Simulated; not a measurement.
Input and output of a self-consistent single point for Mn₂Al₂Cu (I4mm, 5 atoms in the cell) (unnamed code).

Method of the run: PBEsol, PAW files made with PBE (plane waves; the unnamed code).

```xyz
5
Lattice="-1.3686 1.3686 8.5189 1.3686 -1.3686 8.5189 1.3686 1.3686 -8.5189" Properties=species:S:1:pos:R:3 pbc="T T T"
Mn     0.0000     0.0000    13.8578
Mn     0.0000     0.0000     6.6092
Al     0.0000     0.0000    10.0592
Al     0.0000     0.0000     3.7066
Cu     0.0000     0.0000    16.8810
```
Moments meant for the start (each program seeds them in its own way; μB, in the order of the atoms Mn Mn Al Al Cu): 4.0 4.0 0.0 0.0 0.0.

Reference input (self-consistent single point, DFT, PBEsol, plane waves, PAW files made with PBE): kpoints.mp_grid.grid = 10 10 10; hamiltonian.xc = pbesol; hamiltonian.pseudopotentials = {kind: paw} (the program's default PAW files); magnetization.spin_polarized = true; scf.occupations.method = methfessel_paxton; scf.occupations.width = 0.272 eV. This run's input differs from it in these lines:

Unnamed-code input:
```diff
@@ -20,3 +20,3 @@
 scf:
-  occupations: { method: methfessel_paxton, width: 0.272 }
+  occupations: { method: methfessel_paxton, width: 0.2 }
 output:
```

The program printed (abridged):

```
SCF iter   1: F=—  HF=-15381.756134 eV  |F-HF|=—  |Δ(HF+E_count)|=         —  Δρ=2.80e-1 (↑2.80e-1 ↓2.79e-1)  dr2=1.13e2  dr2_m=2.16e1  M=1.750 μB ∫|m|=1.923 μB  β_m=0.30  ethr=3.10e-3  ⟨swp⟩=5.9  Hψ=29232  notcnv=0
Mixer restart at iter 1: flushing history
all-band conjugate gradients solve this SCF's bands
preconditioner: auto → Kerker (q_TF=auto, 2.661 Å⁻¹)
spin=Collinear: Kerker preconditioning applied to the charge; magnetization (m = ρ↑ − ρ↓) channel mixes plain (no charge-response kernel on spin).
   [... lines left out ...]
SCF iter  28: F=-15375.556206 eV  HF=-15375.556206 eV  |F-HF|=5.90e-8  |Δ(HF+E_count)|=   8.04e-8  S|Δr|=    0.00e0  Δρ=7.66e-6 (↑7.66e-6 ↓2.00e-6)  dr2=6.47e-8  dr2_m=8.49e-9  M=0.868 μB ∫|m|=1.917 μB  β_m=0.88  ethr=1.82e-10  ⟨swp⟩=8.9  Hψ=32971  notcnv=0
SCF iter  29: F=-15375.556206 eV  HF=-15375.556206 eV  |F-HF|=6.09e-8  |Δ(HF+E_count)|=   6.50e-9  S|Δr|=    0.00e0  Δρ=5.14e-6 (↑5.14e-6 ↓3.52e-6)  dr2=6.30e-8  dr2_m=7.44e-10  M=0.868 μB ∫|m|=1.917 μB  ethr=1.18e-10  ⟨swp⟩=3.0  Hψ=18353  notcnv=0
SCF 1 converged in 29 iterations: F = -15375.556206 eV  dr2 = 6.30e-8
   [... lines left out ...]
WARN: the starting moments were not kept: 1 of 2 ended reversed and 1 kept their direction, counting a site from 0.1 μB …
Absolute magnetization: 1.9196 μB (∫|ρ↑−ρ↓|, with the PAW one-centre terms)
Free energy (F): -15375.556206 eV
Fermi energy:    14.018571 eV
   [... lines left out ...]
  atom   5  Cu    -0.00000000    -0.00000000    -0.09246862
--- Stress (GPa, compression-positive) ---
       -2.286505       0.000000      -0.000000
        0.000000      -2.286505       0.000000
       -0.000000       0.000000      -3.279998
  P = ⅓ Tr σ = -2.6177 GPa (-26.177 kbar)
  The stress holds the Pulay correction. Without it, at fixed plane waves, as pw.x and ABINIT print it: P = -2.7813 GPa
```

The run converged in 29 iterations. Against the reference run the free energy hardly moves (within 1 meV/atom), the pressure goes from -2.81 to -2.62 GPa, the largest force moves little (0.348 to 0.345 eV/Å) and the size of the net moment moves little (0.15 to 0.17 μB/atom).

The starting cell comes from a database of computed structures (which also holds hypothetical and non-ambient phases and stackings), without a prior relaxation at this level. The magnetic order is the one reached from the typed start; others were not searched systematically. The program warned that a starting moment was not kept. The unnamed code's pressure includes its estimate of the finite-basis (Pulay) stress.

Cost on one core of a shared machine: roughly 60 s.
